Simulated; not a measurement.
Start of a relaxation of TaC(111), Ta-ended-slab on graphene (a run towards one local minimum of the spacing) (layers strained to one cell):

```xyz
42
Lattice="6.5239 0.0000 0.0000 -3.2620 5.6499 0.0000 0.0000 0.0000 28.3250" Properties=species:S:1:pos:R:3 pbc="T T T"
C      0.4660     1.3452     9.0000
C      0.0000     3.7666     9.0000
C      2.7960     0.5381     9.0000
C      2.3300     2.9595     9.0000
C      1.8640     5.3809     9.0000
C      4.6600     2.1523     9.0000
C     -2.3300     4.5737     9.0000
C      1.3980     0.2690     9.0000
C      0.9320     2.6904     9.0000
C      0.4660     5.1118     9.0000
C      3.2620     1.8833     9.0000
C      2.7960     4.3047     9.0000
C      5.5920     1.0762     9.0000
C     -1.3980     3.4976     9.0000
Ta     1.6310     2.8249    11.6000
Ta     0.0000     5.6499    11.6000
Ta    -1.6310     2.8249    11.6000
Ta    -3.2620     5.6499    11.6000
C      3.2620     1.8833    12.8875
C      1.6310     4.7082    12.8875
C      0.0000     1.8833    12.8875
C     -1.6310     4.7082    12.8875
Ta     1.6310     0.9416    14.1750
Ta     0.0000     3.7666    14.1750
Ta     4.8930     0.9416    14.1750
Ta     3.2620     3.7666    14.1750
C      1.6310     2.8249    15.4625
C      0.0000     5.6499    15.4625
C     -1.6310     2.8249    15.4625
C     -3.2620     5.6499    15.4625
Ta     3.2620     1.8833    16.7500
Ta     1.6310     4.7082    16.7500
Ta     0.0000     1.8833    16.7500
Ta    -1.6310     4.7082    16.7500
C      1.6310     0.9416    18.0375
C      0.0000     3.7666    18.0375
C      4.8930     0.9416    18.0375
C      3.2620     3.7666    18.0375
Ta     1.6310     2.8249    19.3250
Ta     0.0000     5.6499    19.3250
Ta    -1.6310     2.8249    19.3250
Ta    -3.2620     5.6499    19.3250
```

These are PBE+D3(BJ) (plane waves to 420 eV, PAW) values and carry that method's errors. No spin–orbit coupling; the runs are not spin-polarised. Its k-point mesh 6×6×1, Fermi–Dirac width 0.05 eV. A dipole correction is on.

Held fixed: the whole cell; x and y of atoms 35, 36, 37, 38, 39, 40, 41, 42 are held; free forces relaxed under 0.02 eV/Å.

What does it relax into, and how much energy is released?

The energy falls by 3.303 eV, and the end has space group P3, which the start had and the run cannot lower; the largest move of an atom within the cell is 0.513 Å (C2).

```xyz
42
Lattice="6.5239 0.0000 0.0000 -3.2620 5.6499 0.0000 0.0000 0.0000 28.3250" Properties=species:S:1:pos:R:3 pbc="T T T"
C      0.4684     1.3329     9.3706
C      0.0000     3.7666     9.5133
C      2.7958     0.5350     9.4160
C      2.3274     2.9612     9.4160
C      1.8735     5.3891     9.3706
C      4.6628     2.1537     9.4160
C     -2.3419     4.5778     9.3706
C      1.3917     0.2615     9.3596
C      0.9328     2.6870     9.4379
C      0.4685     5.1142     9.4379
C      3.2620     1.8833     9.4743
C      2.7926     4.3139     9.3596
C      5.6016     1.0745     9.3596
C     -1.4013     3.4985     9.4379
Ta     1.6416     2.8365    11.6541
Ta    -0.0153     5.6533    11.6541
Ta    -1.6263     2.8100    11.6541
Ta    -3.2620     5.6499    11.4568
C      3.2620     1.8833    12.7512
C      1.6597     4.7102    12.7106
C     -0.0127     1.8575    12.7106
C     -1.6470     4.7321    12.7106
Ta     1.5945     0.9780    13.9857
Ta     0.0000     3.7666    13.9919
Ta     4.8797     0.8919    13.9857
Ta     3.3117     3.7800    13.9857
C      1.6316     2.8269    15.2539
C     -0.0020     5.6495    15.2539
C     -1.6296     2.8235    15.2539
C     -3.2620     5.6499    15.2423
Ta     3.2620     1.8833    16.5172
Ta     1.6253     4.7002    16.5275
Ta    -0.0041     1.8922    16.5275
Ta    -1.6212     4.7074    16.5275
C      1.6310     0.9416    17.8165
C      0.0000     3.7666    17.8166
C      4.8930     0.9416    17.8165
C      3.2620     3.7666    17.8165
Ta     1.6310     2.8249    18.8986
Ta     0.0000     5.6499    18.8986
Ta    -1.6310     2.8249    18.8986
Ta    -3.2620     5.6499    18.8936
```
